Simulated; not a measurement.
Take K$_{2}$Se in the anti-fluorite structure (space group Fm-3m, No. 225; a = 7.610 Å) as the base. Axes: x, y, z lie along the cube axes.

Structures relaxed with Kohn–Sham DFT with the PBEsol functional, run with PAW and 420 eV plane waves, scalar-relativistic without spin-orbit coupling.

Base:

Simulated powder pattern, Cu Kα1, λ = 1.54056 Å (kinematic, ideal powder, no thermal factors, no anomalous dispersion; the 10 strongest lines at most, above 2 %, up to 2θ = 90°):

| 2θ (°) | I/Imax (%) | hkl |
|---|---|---|
| 20.20 | 58 | (111) |
| 33.27 | 100 | (220) |
| 39.23 | 31 | (311) |
| 47.77 | 17 | (400) |
| 52.36 | 13 | (331) |
| 59.46 | 33 | (422) |
| 63.47 | 9.8 | (511) |
| 69.86 | 9.9 | (440) |
| 73.57 | 9.5 | (531) |
| 79.61 | 14 | (620) |

After one change:

Simulated powder pattern, Cu Kα1, λ = 1.54056 Å (kinematic, ideal powder, no thermal factors, no anomalous dispersion; the 10 strongest lines at most, above 2 %, up to 2θ = 90°):

```json
[
 {"2θ (°)": "20.15", "I/Imax (%)": "88"},
 {"2θ (°)": "33.10", "I/Imax (%)": "51"},
 {"2θ (°)": "33.24", "I/Imax (%)": "100"},
 {"2θ (°)": "39.06", "I/Imax (%)": "31"},
 {"2θ (°)": "39.30", "I/Imax (%)": "15"},
 {"2θ (°)": "47.52", "I/Imax (%)": "17"},
 {"2θ (°)": "52.30", "I/Imax (%)": "13"},
 {"2θ (°)": "59.22", "I/Imax (%)": "33"},
 {"2θ (°)": "59.49", "I/Imax (%)": "17"},
 {"2θ (°)": "69.79", "I/Imax (%)": "9.9"}
]
```

**Question.** What was done to the base?
A. biaxial strain +0.50 %, plane normal [001], relaxed out of plane
B. biaxial strain +1.50 %, plane normal [001], relaxed out of plane
C. biaxial strain +3.00 %, plane normal [001], relaxed out of plane
D. biaxial strain −1.50 %, plane normal [001], relaxed out of plane

**Answer.** A, biaxial strain +0.50 %, plane normal [001], relaxed out of plane. Its volume per atom is 36.97 Å³ against 36.72 Å³, and its space group is I4/mmm (No. 139).

Stability against distortions was not tested.
